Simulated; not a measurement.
## ZnO: energy against strain

ZnO (wurtzite, P6_3mc, 12.327 Å³/atom at rest, c along z) under a strain ε along a direction in the basal plane (axis x), the other axes held. PBE in a plane-wave DFT program (PAW, default set), 420 eV, 12×12×6 Γ-centred mesh, Fermi-Dirac smearing 0.05 eV; ions are relaxed within the symmetry of each cell.

Here s stands for strain and y for E less E0.

| strain (%) | E less E0 (meV/atom) |
|---|---|
| -1.20 | 1.05 |
| -0.60 | 0.26 |
| 0.00 | 0.00 |
| 0.60 | 0.27 |
| 1.20 | 1.03 |
| 3.00 | ? |

### Question
Using a parabola, estimate the missing y at s = 3.00 from the other rows, showing the fit.

### Answer
Least squares gives y = 0.003 - 0.0050·s + 0.7202·s². Residuals (row less fit): 0.004, -0.005, -0.003, 0.011, -0.004; standard error 0.010 (degrees of freedom: 2). Twice the quadratic coefficient over the volume, 2 × 0.7202 meV × 10⁴ × 0.1602 / 12.327 Å³, is the elastic constant C11 = 187 ± 1.9 GPa. At the withheld row, y = 0.003 - 0.0050 × 3.0 + 0.7202 × 3.0² = 6.470 meV/atom. The calculation gives 6.38 meV/atom, 0.090 meV/atom below the prediction (1.4 % of the range of y in the table). The row lies outside the fitted rows, so this is an extrapolation. From the scatter of the fitted rows alone, a prediction at this place has a standard error of 0.062 meV/atom, so the miss is 1.5 times that.

One order more, fitted to all 11 runs of the series, follows each within 0.01, so the miss is the next term of a smooth law. Rows are the converged runs of the series near zero and its far end; series whose fitted rows scatter by over a few per cent of the range, as at a crossing or softening among them, aren't shown in this form. Most that stay on the fit to the last digits aren't either.
